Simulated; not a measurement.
Start of a relaxation of beta Ga2O3 (1 0 0) on zinc-blende BP (1 1 1) (film strained to the substrate, started from cuts of the bulks and a machine-learned relaxation; slabs B10P10 and Ga8O12, which can lie off the formulas), prepared with a machine-learned potential:

```yaml
crystal:
  lattice:
    - [5.57063, 0.00000, -0.02062]
    - [0.00000, 3.21621, -0.00264]
    - [1.29784, -1.36094, 26.47513]
  atoms:
    - { symbol: B, position: [0.34988, 0.82132, 0.04168] }
    - { symbol: B, position: [0.86030, 0.31733, 0.03091] }
    - { symbol: B, position: [0.00700, 0.86520, 0.13865] }
    - { symbol: B, position: [0.51041, 0.36540, 0.13752] }
    - { symbol: B, position: [0.65884, 0.90841, 0.23579] }
    - { symbol: B, position: [0.15959, 0.40885, 0.23572] }
    - { symbol: B, position: [0.30533, 0.95118, 0.33427] }
    - { symbol: B, position: [0.80507, 0.45076, 0.33379] }
    - { symbol: B, position: [0.94519, 0.99015, 0.43115] }
    - { symbol: B, position: [0.45683, 0.49153, 0.43156] }
    - { symbol: P, position: [0.51745, 0.33080, 0.06157] }
    - { symbol: P, position: [0.01599, 0.83090, 0.06248] }
    - { symbol: P, position: [0.17109, 0.37527, 0.16158] }
    - { symbol: P, position: [0.66969, 0.87577, 0.16169] }
    - { symbol: P, position: [0.82082, 0.41888, 0.25986] }
    - { symbol: P, position: [0.32065, 0.91936, 0.26011] }
    - { symbol: P, position: [0.46759, 0.46142, 0.35835] }
    - { symbol: P, position: [0.96572, 0.96109, 0.35790] }
    - { symbol: P, position: [0.11413, 0.49847, 0.45076] }
    - { symbol: P, position: [0.61087, 0.00266, 0.45715] }
    - { symbol: Ga, position: [0.71785, 0.26712, 0.92042] }
    - { symbol: Ga, position: [0.51319, 0.63391, 0.61479] }
    - { symbol: Ga, position: [0.24341, 0.78310, 0.95944] }
    - { symbol: Ga, position: [0.01837, 0.12052, 0.58487] }
    - { symbol: O, position: [0.91330, 0.29385, 0.97623] }
    - { symbol: O, position: [0.24202, 0.61845, 0.57763] }
    - { symbol: O, position: [0.41730, 0.28026, 0.95261] }
    - { symbol: O, position: [0.79905, 0.61696, 0.57711] }
    - { symbol: O, position: [0.50729, 0.15028, 0.65274] }
    - { symbol: O, position: [0.72208, 0.75188, 0.88514] }
    - { symbol: Ga, position: [0.99827, 0.66742, 0.69326] }
    - { symbol: Ga, position: [0.22623, 0.23419, 0.84760] }
    - { symbol: Ga, position: [0.47168, 0.18262, 0.72775] }
    - { symbol: Ga, position: [0.75186, 0.71849, 0.80932] }
    - { symbol: O, position: [0.26799, 0.68356, 0.73015] }
    - { symbol: O, position: [0.95509, 0.21903, 0.81061] }
    - { symbol: O, position: [0.71939, 0.68569, 0.73474] }
    - { symbol: O, position: [0.50341, 0.21623, 0.80559] }
    - { symbol: O, position: [0.21117, 0.75030, 0.88492] }
    - { symbol: O, position: [0.00037, 0.15213, 0.65762] }
```

The numbers are results of PBE (plane waves to 420 eV, PAW), not measurements. Spin–orbit coupling is left out; the runs are not spin-polarised. Its k-point mesh 4×7×1, Fermi–Dirac width 0.05 eV.

Held fixed: cell quantities a, b, gamma; free forces relaxed under 0.04 eV/Å.

**Question.** What does it relax into, and how much energy is released?

**Answer.** The energy falls by 1.716 eV, and the end has space group P1.

```yaml
crystal:
  lattice:
    - [5.56993, 0.00086, -0.09075]
    - [0.00084, 3.21518, 0.08132]
    - [0.96027, -0.66986, 25.42403]
  atoms:
    - { symbol: B, position: [0.32789, 0.80592, 0.04090] }
    - { symbol: B, position: [0.84967, 0.30527, 0.03336] }
    - { symbol: B, position: [0.99257, 0.80589, 0.14284] }
    - { symbol: B, position: [0.49933, 0.30606, 0.13955] }
    - { symbol: B, position: [0.65053, 0.80640, 0.24396] }
    - { symbol: B, position: [0.15428, 0.30640, 0.24509] }
    - { symbol: B, position: [0.31054, 0.80689, 0.34923] }
    - { symbol: B, position: [0.80732, 0.30679, 0.34633] }
    - { symbol: B, position: [0.96222, 0.80714, 0.44694] }
    - { symbol: B, position: [0.46699, 0.30738, 0.45611] }
    - { symbol: P, position: [0.50265, 0.30595, 0.06093] }
    - { symbol: P, position: [0.00236, 0.80561, 0.06647] }
    - { symbol: P, position: [0.16248, 0.30607, 0.16717] }
    - { symbol: P, position: [0.65770, 0.80617, 0.16675] }
    - { symbol: P, position: [0.81470, 0.30653, 0.26919] }
    - { symbol: P, position: [0.31858, 0.80656, 0.27113] }
    - { symbol: P, position: [0.47624, 0.30705, 0.37561] }
    - { symbol: P, position: [0.97017, 0.80691, 0.37111] }
    - { symbol: P, position: [0.11857, 0.30728, 0.47285] }
    - { symbol: P, position: [0.64071, 0.80754, 0.47902] }
    - { symbol: Ga, position: [0.74594, 0.30697, 0.91654] }
    - { symbol: Ga, position: [0.50655, 0.80700, 0.60606] }
    - { symbol: Ga, position: [0.27802, 0.80847, 0.96026] }
    - { symbol: Ga, position: [0.04712, 0.30616, 0.56347] }
    - { symbol: O, position: [0.92123, 0.30388, 0.97764] }
    - { symbol: O, position: [0.22331, 0.80638, 0.57125] }
    - { symbol: O, position: [0.43305, 0.30802, 0.93748] }
    - { symbol: O, position: [0.71142, 0.80833, 0.54304] }
    - { symbol: O, position: [0.50967, 0.30720, 0.64168] }
    - { symbol: O, position: [0.73697, 0.80678, 0.87815] }
    - { symbol: Ga, position: [0.98550, 0.80701, 0.67885] }
    - { symbol: Ga, position: [0.24697, 0.30755, 0.84554] }
    - { symbol: Ga, position: [0.46741, 0.30735, 0.72202] }
    - { symbol: Ga, position: [0.78167, 0.80673, 0.80268] }
    - { symbol: O, position: [0.26642, 0.80738, 0.71449] }
    - { symbol: O, position: [0.98240, 0.30676, 0.79968] }
    - { symbol: O, position: [0.71939, 0.80692, 0.72426] }
    - { symbol: O, position: [0.51327, 0.30755, 0.79789] }
    - { symbol: O, position: [0.19791, 0.80775, 0.88146] }
    - { symbol: O, position: [0.97207, 0.30675, 0.63803] }
```
